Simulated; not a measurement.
The parent structure is Cu3N (space group Pm-3m, No. 221; a = 3.765 Å). Axes: x, y, z lie along the cube axes.

Level of theory: Kohn–Sham DFT with the PBEsol functional, run with PAW and 420 eV plane waves, no spin-orbit coupling.

Before the change:

Pressure: 0.0 GPa
Shortest interatomic distance: 1.882 Å

The change: tensor shear ε_xy = +1.33 % (engineering shear γ = 0.0266); the atoms relax in the strained cell.

Q: Estimate the effect on the energy relative to the base, pressure and shortest interatomic distance.

A: The energy grows by 0.6 meV/atom; the pressure (mean of the normal stresses, compression positive) stays 0.0 GPa; the shortest interatomic distance stays 1.882 Å.

No phonon test of stability was made. All final runs are without spin polarisation.
